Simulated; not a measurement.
# A computed series for SiO2: alloy series

Start from SiO2 in the rutile structure (stishovite, a high-pressure phase; space group P4_2/mnm, No. 136; a = 4.2362 Å, c = 2.6905 Å).

The other end (x = 1) is SiC$_{2}$ in the rutile structure (space group P4_2/mnm, No. 136; a hypothetical phase, not in the database extracts checked): 10.15 Å³/atom, gap zero; this end may not be an ambient phase.

C replaces a fraction x of O; each row is one arrangement (x, atoms in the cell, starting space group or random), fully relaxed.

The values are results of PBE, PAW, 420 eV (spin-orbit coupling left out), not measurements.

Notes on the quantities. mixing energy: to 0.01 eV only: unlike meshes or grids; against rutile SiC2, a hypothetical phase, so a negative value does not show that the mixed crystal is stable against other phases such as SiC.

| case | band gap | mixing energy | density |
|---|---|---|---|
| base | 5.04 eV | – | 4.13 g/cm³ |
| x(C) = 0.125, 12 atoms, Cm | 0.69 eV | +0.10 eV/atom | 3.90 g/cm³ |
| x(C) = 0.25, 12 atoms, C2/m | zero | +0.02 eV/atom | 3.86 g/cm³ |
| x(C) = 0.25, 12 atoms, Cmmm | zero | +0.23 eV/atom | 3.65 g/cm³ |
| x(C) = 0.375, 12 atoms, Pm (arrangement B) | zero | -0.27 eV/atom | 3.29 g/cm³ |
| x(C) = 0.375, 12 atoms, Pm (arrangement A) | zero | -0.10 eV/atom | 3.71 g/cm³ |
| x(C) = 0.5, 12 atoms, Pmm2 | zero | +0.04 eV/atom | 2.92 g/cm³ |
| x(C) = 0.625, 12 atoms, Pm | zero | -0.66 eV/atom | 2.98 g/cm³ |

Other magnetic orders, which the real material may have, were not ruled out. Each cell is one ordered arrangement of few atoms, which overstates ordering effects compared with a random alloy. No phonon test of stability was made. Spin-polarised in the final run: SiCO; the other runs are not. Under x(C) = 0.5, 12 atoms, Pmm2 and x(C) = 0.625, 12 atoms, Pm the cell changed shape so far that it is another structure, and both x(C) = 0.375 cells also sheared well away from rutile, so the mixing energies are not those of one rutile series and show no smooth trend with x. The zero or small gap of Si2CO3 and Si4C3O5 can change with the level of theory.
